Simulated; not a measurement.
The reference is SiO2 in the rutile structure (space group P4_2/mnm, No. 136; a = 4.1946 Å, c = 2.6785 Å).

Now apply this change: S takes the place of O on all its sites, then cell and atoms are relaxed.

Levels (PAW): PBEsol (420 eV, spin-orbit coupling left out); r2SCAN (500 eV, spin-orbit coupling left out); HSE06 (420 eV, no spin-orbit coupling).

One geometry, relaxed with PBEsol, under each level:

```csv
level,band gap,pressure
PBEsol,zero,0.0 GPa
r2SCAN,zero,1.2 GPa
HSE06,[?],–
```

### Question
Give the withheld HSE06 results.

### Answer

- HSE06, band gap: 0.36 eV

Single points use the geometry relaxed with PBEsol. Their cutoffs differ, which shifts pressures a little. HSE06 was sampled on its mesh, a few special points and the semilocal edge points, so its gap is an upper bound. No phonon test of stability was made. As relaxed here, SiS2 is a hypothetical phase, not in the database extracts checked. All final runs are without spin polarisation. Gaps under 0.05 eV, about the width of the smearing, are given as zero. The zero or small gap of SiS2 can change with the level of theory.
